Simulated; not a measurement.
We consider ZrAl₃ (I4/mmm, No. 139), described by RPBE (plane waves, PAW).

Numerical settings: plane-wave cutoff 520 eV, scalar-relativistic PAW data made under PBE.

Computed at the level's own relaxed cell.

Problem. What does this level give for the equilibrium volume per atom, lattice constant a and c axis length?

Solution. 
- equilibrium volume per atom = 17.80 Å³/atom
- lattice constant a = 4.042 Å
- c axis length = 17.433 Å

Note: the bulk modulus comes from volumes at which shape and atoms were relaxed.

Static lattice: no zero-point or thermal effects.
